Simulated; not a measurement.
Data:

```xyz
2
Lattice="-0.0253 2.2745 2.3085 2.2745 -0.0253 2.3085 2.2492 2.2492 0.0000" Properties=species:S:1:pos:R:3 pbc="T T T"
B      0.0000     0.0000    -0.0040
P      1.1246     1.1246     1.1582
```

Method: PBE with spin-orbit coupling, rigid bands (plane waves, PAW). Condition of this run: biaxial stress in (110) of -8 GPa (compression positive) (the target of the relaxation). Geometry: cell and atoms relaxed with PBEsol, then loaded as said.

**Question.** What conductivity effective mass do dilute electrons have at 300 K?

**Answer.** 0.41 (x), 0.41 (y), 0.24 (z) mₑ.

**Question.** Predict the hole conductivity mass (n e² τ/σ) at 300 K, by direction if it differs.

**Answer.** 0.32 (x), 0.32 (y), 0.31 (z) mₑ, from the diagonal elements of σ. The near equality is deceptive: x and y aren't principal axes here, and σxy is nearly as large as σxx, so holes are much lighter along [110] than along [1-10].

**Question.** And the band gap?

**Answer.** 1.06 eV at this level; semilocal functionals usually fall short of the measured gap.

Rigid bands, one relaxation time for all states, no polarons. Geometry: cell and atoms relaxed with PBEsol.
